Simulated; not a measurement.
Start from InSb in the zinc blende structure (space group F-43m, No. 216).

```yaml
crystal:
  lattice:
    - [0.00000, 3.31757, 3.31757]
    - [3.31757, 0.00000, 3.31757]
    - [3.31757, 3.31757, 0.00000]
  atoms:
    - { symbol: In, position: [0.00000, 0.00000, 0.00000] }
    - { symbol: Sb, position: [0.25000, 0.25000, 0.25000] }
```

Cartesian axes are those of the cell as printed.

All numbers come from Kohn–Sham DFT with the PBE functional, run with PAW and 420 eV plane waves, no spin-orbit coupling.

Base values:

```
Quantity                        Result
-----------------------------  -------
Shortest interatomic distance  2.873 Å
```

The change: biaxial strain +2.50 %, plane normal [111], relaxed out of plane (Cartesian); in-plane vectors clamped, the third vector and the atoms free.

Estimate the effect on the energy relative to the base, valley order and shortest interatomic distance.

The energy grows by 11 meV/atom; the valley order (the lowest conduction-band minima on the path, energy above the VBM, named in the base's zone) is L along [111] 0.02 eV; Γ 0.06 eV; L along [1-1-1] 0.37 eV; a point along [001], about 0.9 Å⁻¹ from Γ 1.19 eV; the shortest interatomic distance increases by 0.006 Å (2.873 Å → 2.879 Å).

With Sb present, leaving out spin-orbit coupling can change the band edges. Whether these cells are dynamically stable was not tested. The final runs are not spin-polarised.
